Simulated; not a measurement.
Adsorption energy and surface dipole of H on the unreconstructed (110) surface of CoAl (top plane Al + Co), one in a 1x1 cell, started at the site 'top Co', worked from the runs' numbers; total energies count from the potentials' own zero.

Method: PBE (plane waves to 420 eV, PAW).

Model: 8-atom slab plus the H atom, 6.2 Å thick at the start under the adsorbate (thin: gaps and levels are the slab's own), 10x8x1 mesh, Fermi-Dirac 0.1 eV, dipole correction, 4 atoms held, the rest relaxed; start symmetry kept, larger cells not searched; no spin, no spin-orbit, no U, no dispersion correction.

| quantity | value |
|---|---|
| slab with the adsorbate | -22672.500 eV |
| clean slab, same cell and mesh | -22656.243 eV |
| reference, ½ H2(g) | -15.872 eV |
| area of the cell | 11.50 Å² |
| shift of the top vacuum level on adsorption | 0.145 eV |

Question: What is the adsorption energy against this reference?

Answer: E(slab + adsorbate) − E(slab) − E(reference) = -0.38 eV, so the adsorbate is more stable on the surface than in the reference, at a coverage of 8.69 a nm².

Question: What dipole does the adsorbate add along the outward normal (Helmholtz relation, ε₀ = 0.005526 e/(V·Å))?

Answer: p = −ε₀·A·ΔV = -0.009 e·Å = -0.04 D; its negative end points to the vacuum, which raises the vacuum level.
